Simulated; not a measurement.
Consider BaF2 in the fluorite structure (space group Fm-3m, No. 225; a = 6.137 Å).

The other end (x = 1) is CaF$_{2}$ in the fluorite structure (space group Fm-3m, No. 225): 13.27 Å³/atom, gap 7.25 eV.

Computed with PBEsol, PAW, 420 eV (spin-orbit coupling left out).

Before the change:

| Quantity | Result |
|---|---|
| Band gap | 6.83 eV |

One thing is altered: Ca replaces 50.0 % of the Ba, ordered in a cell of 6 atoms (starting symmetry R-3m) and fully relaxed.

Tabulated Pauling electronegativity and covalent radius: Ba 0.89, 2.15 Å; Ca 1.00, 1.76 Å.

Starting cell:

```yaml
crystal:
  lattice:
    - [-2.90054, 2.90054, 0.00000]
    - [-2.90054, 0.00000, -2.90054]
    - [-5.80107, -2.90054, 2.90054]
  atoms:
    - { symbol: Ba, position: [0.00000, 0.00000, 0.00000] }
    - { symbol: Ca, position: [0.50000, 0.50000, 0.50000] }
    - { symbol: F, position: [0.37500, 0.37500, 0.87500] }
    - { symbol: F, position: [0.87500, 0.87500, 0.37500] }
    - { symbol: F, position: [0.12500, 0.12500, 0.62500] }
    - { symbol: F, position: [0.62500, 0.62500, 0.12500] }
```

### Question
How does this affect the band gap?

### Answer
The band gap decreases by 0.291 eV, from 6.83 eV to 6.53 eV.

### Question
What does the calculation give for the mixing energy after the change?

### Answer
The mixing energy comes out as +54 meV/atom.

### Question
What does the calculation give for the gap character after the change?

### Answer
The gap character (in this cell's own zone, which can be folded) comes out as indirect, F → Γ.

Each cell is one ordered arrangement of few atoms, which overstates ordering effects compared with a random alloy. Stability against distortions was not tested. Labels are those of the standard path for the cell's own space group.
